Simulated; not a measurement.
Worked example: self-consistent single point of a (100) slab of YN (cut from a parent of space group no. 225; 8 atoms in the cell) in the unnamed code.

Method: PBE, PAW files (plane waves; the unnamed code).

```
YN
1.0
    3.43343     0.00000     0.00000
   -3.43343     3.43343     0.00000
    0.00000     0.00000    21.28339
N Y
4 4
Direct
  0.00000   0.00000   0.32889
  0.00000   0.50000   0.44296
  0.00000   0.00000   0.55703
  0.00000   0.50000   0.67110
  0.00000   0.00000   0.44296
  0.00000   0.50000   0.32889
  0.00000   0.00000   0.67110
  0.00000   0.50000   0.55703
```

Reference input (self-consistent single point, DFT, PBE, plane waves, PAW files): basis.ecutwfc = 420 eV; kpoints.mp_grid.grid = 9 9 1; hamiltonian.xc = pbe; hamiltonian.pseudopotentials = {kind: paw} (the program's default PAW files); scf.occupations.method = fermi_dirac; scf.occupations.width = 0.01 eV. This run's input differs from it in these lines:

Unnamed-code input:
```diff
@@ -15,3 +15,3 @@
 basis:
-  ecutwfc: 420.0
+  ecutwfc: 210.0
 kpoints:
```

The program printed (abridged):

```
SCF iter   1: F=—  HF=-16941.372731 eV  |F-HF|=—  |Δ(HF+E_count)|=         —  Δρ=8.94e-2  dr2=3.54e1  ethr=3.10e-3  ⟨swp⟩=7.9  Hψ=2991  notcnv=0
all-band conjugate gradients solve this SCF's bands
preconditioner: auto → Resta (q_TF=auto, 2.173 Å⁻¹)
SCF iter   2: F=—  HF=-16933.340155 eV  |F-HF|=—  |Δ(HF+E_count)|=    8.03e0  Δρ=5.62e-2  dr2=5.75e0  ethr=3.10e-3  ⟨swp⟩=4.8  Hψ=1556  notcnv=0  defer=41
   [... lines left out ...]
SCF iter  10: F=—  HF=-16931.927316 eV  |F-HF|=—  |Δ(HF+E_count)|=   1.17e-6  Δρ=5.14e-6  dr2=1.46e-7  ethr=3.00e-8  ⟨swp⟩=2.0  Hψ=734  notcnv=0  defer=39
SCF iter  11: F=-16931.927316 eV  HF=-16931.927316 eV  |F-HF|=1.03e-9  |Δ(HF+E_count)|=   4.87e-8  Δρ=9.80e-7  dr2=1.70e-9  ethr=1.56e-10  ⟨swp⟩=24.3  Hψ=3733  notcnv=0
the search or the solves at the SCF's close seem to have found levels that the self-consistency loop had missed (the run counts 1) …
SCF 1 converged in 11 iterations: F = -16931.927316 eV  dr2 = 1.70e-9
Free energy (F): -16931.927316 eV
Internal energy: -16931.927200 eV  (E = F + TS)
E sigma→0 (E₀):  -16931.927258 eV
Entropy (-TS):   -0.000117 eV (-0.015 meV/atom)
Fermi energy:    4.150323 eV
--- Forces (eV/Å), atoms counted from 1 ---
  atom   1  N      0.00000000     0.00000000     0.40164253
  atom   2  N      0.00000000     0.00000000    -0.30165819
  atom   3  N      0.00000000     0.00000000     0.30165819
  atom   4  N      0.00000000     0.00000000    -0.40164253
  atom   5  Y      0.00000000     0.00000000    -0.25394412
  atom   6  Y      0.00000000     0.00000000    -0.10784053
  atom   7  Y      0.00000000     0.00000000     0.10784053
  atom   8  Y      0.00000000     0.00000000     0.25394412
--- Stress (GPa, compression-positive) ---
       -0.946731       0.000000       0.000000
        0.000000      -0.946731       0.000000
        0.000000       0.000000      -0.417266
  P = ⅓ Tr σ = -0.7702 GPa (-7.702 kbar)
  The stress holds the Pulay correction. Without it, at fixed plane waves, as pw.x and ABINIT print it: P = -26.5895 GPa
```

The run converged in 11 iterations. Against the reference run the free energy goes up by 1.38 eV/atom, the largest force goes from 0.423 to 0.402 eV/Å and the gap on the mesh goes from 0.197 to 0.064 eV.

The starting cell has typed, rounded lattice constants, without a prior relaxation at this level. The slab is cut from that crystal, and its faces are unrelaxed. Its lattice was rescaled by up to half a per cent. Spin polarisation is off, though cut faces can carry moments; a gap of a slab can lie between surface states. The cutoff lies below the one recommended for these files.
